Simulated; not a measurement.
**KCl with two functionals, isotropic strain −5.54 %**

The reference is KCl in the rock salt structure (space group Fm-3m, No. 225; a = 6.381 Å).

(Cell as relaxed with PBE.)

Levels (PAW): PBE (420 eV, no SOC); PBEsol (420 eV, scalar-relativistic without spin-orbit coupling).

Each level relaxes its own structure.

| base | PBE | PBEsol |
|---|---|---|
| volume per atom | 32.48 Å³ | 30.43 Å³ |
| lattice parameter a | 638.1 pm | 624.4 pm |
| band gap | 5.05 eV | 5.10 eV |

It is then changed as follows: an isotropic linear strain of −5.54 %; the atoms relax in the strained cell.

```json
[
 {"quantity": "electron mass", "PBE": "0.43 mₑ (at Γ)", "PBEsol": "0.41 mₑ (at Γ)"},
 {"quantity": "energy relative to the base (free energy F)", "PBE": "+57 meV/atom", "PBEsol": "+61 meV/atom"},
 {"quantity": "band gap", "PBE": "5.67 eV", "PBEsol": "5.73 eV"}
]
```

PBE's energy relative to the base lies 3.9 meV/atom below PBEsol's; PBE's band gap lies 0.06 eV below PBEsol's. Neither level is exact; PBEsol is the comparison here, not a measurement.

Effective masses come from finite differences of ±0.01 Å⁻¹. No phonon test of stability was made.
